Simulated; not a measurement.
Surface energy of the (110) surface of diamond in its 1x1 cell, relaxed from an ideal cut (the real face may reconstruct), outermost plane spacing 1.26 Å in the ideal cut, worked from total energies, which count from the potentials' own zero.

All values below come from RPBE, at the PBE geometry (plane waves to 420 eV, PAW).

Set-up: 20 atoms, 11.4 Å thick at the start; mesh 10x7x1; 0.025 eV smearing; dipole correction on; single point; on the structure that PBE left under its start's symmetry; no spin (no spin-polarised run to compare, though such a face may carry moments), no spin-orbit, no U. The slab shows no gap on its mesh.

```json
[
 {"quantity": "slab, C20", "value": "-5035.3982 eV"},
 {"quantity": "bulk cell, C2, on the slab's in-plane mesh", "value": "-504.0963 eV"},
 {"quantity": "area of one face", "value": "9.020 Å²"}
]
```

What surface energy follows, as the mean over the slab's two faces?

the slab holds N = 10 bulk cells, so E(slab) − N·E(bulk) = 5.565 eV. Divided by 2A = 18.04 Å² this is 308.5 meV/Å², and with 1 eV/Å² = 16.02 J/m², γ = 4.94 J/m².
